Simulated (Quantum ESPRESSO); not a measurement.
A self-consistent single point of KNbO₃ (P4mm, 5 atoms in the cell) with Quantum ESPRESSO.

Level of theory: B86bPBE, GBRV 1.5 ultrasoft (PBE) pseudopotentials (plane waves; Quantum ESPRESSO).

```xyz
5
Lattice="3.9960 0.0000 0.0000 0.0000 3.9960 0.0000 0.0000 0.0000 4.0630" Properties=species:S:1:pos:R:3 pbc="T T T"
Nb     1.9980     1.9980     2.0315
O      1.9980     1.9980     0.1788
K      0.0000     0.0000     0.0731
O      1.9980     0.0000     2.1940
O      0.0000     1.9980     2.1940
```

Reference input (self-consistent single point, DFT, PBE, plane waves, GBRV 1.5 ultrasoft (PBE) pseudopotentials): ecutwfc = 40 Ry; ecutrho = 320 Ry; occupations = smearing; smearing = fermi-dirac; degauss = 0.0073499 Ry; potentials = {Nb: nb_pbe_v1.uspp.F.UPF, O: o_pbe_v1.2.uspp.F.UPF, K: k_pbe_v1.4.uspp.F.UPF}; K_POINTS = automatic 8 8 8 0 0 0; conv_thr = 1e-11 Ry; mixing_beta = 0.4. This run's input differs from it in these lines:

```diff
@@ -19,2 +19,3 @@
     degauss = 0.0073499
+    input_dft = 'b86bpbe'
 /
```

Log, with long lists cut:

```
     Self-consistent Calculation

     iteration #  1     ecut=    40.00 Ry     beta= 0.40

     total energy              =    -271.75986268 Ry
     estimated scf accuracy    <       2.48420995 Ry

     iteration #  2     ecut=    40.00 Ry     beta= 0.40

     total energy              =    -272.40678343 Ry
     estimated scf accuracy    <       0.48335354 Ry

     iteration #  3     ecut=    40.00 Ry     beta= 0.40

     total energy              =    -272.49614193 Ry
     estimated scf accuracy    <       0.02750406 Ry

   [... 9 blocks of this kind left out ...]

     iteration # 13     ecut=    40.00 Ry     beta= 0.40

     total energy              =    -272.50592768 Ry
     estimated scf accuracy    <          7.9E-11 Ry

     iteration # 14     ecut=    40.00 Ry     beta= 0.40
     End of self-consistent calculation

     the Fermi energy is     9.2581 ev

!    total energy              =    -272.50592768 Ry
     estimated scf accuracy    <          7.5E-12 Ry
     smearing contrib. (-TS)   =      -0.00000212 Ry
     internal energy E=F+TS    =    -272.50592555 Ry

     convergence has been achieved in  14 iterations

     Forces acting on atoms (cartesian axes, Ry/au):

     atom    1 type  1   force =     0.00000000    0.00000000    0.00821207
     atom    2 type  2   force =     0.00000000    0.00000000   -0.00670412
     atom    3 type  3   force =     0.00000000    0.00000000   -0.00087536
     atom    4 type  2   force =     0.00000000    0.00000000   -0.00031630
     atom    5 type  2   force =     0.00000000    0.00000000   -0.00031630

     Total force =     0.010647     Total SCF correction =     0.000003

          total   stress  (Ry/bohr**3)                   (kbar)     P=       35.27
   0.00017761   0.00000000   0.00000000           26.13        0.00        0.00
   0.00000000   0.00017761   0.00000000            0.00       26.13        0.00
   0.00000000   0.00000000   0.00036411            0.00        0.00       53.56

   JOB DONE.
```

The run converged in 14 iterations. Against the reference run the pressure goes from 2.82 to 3.53 GPa, the largest force goes from 0.192 to 0.211 eV/Å and the gap on the mesh hardly changes (1.591 to 1.600 eV).

The starting cell comes from a database of published, mostly measured structures (it also holds non-ambient and calculated ones), without a prior relaxation at this level. With a pressure of about 4 GPa the cell is away from its equilibrium volume at this level.

Cost on one core of a shared machine: roughly 60 s.
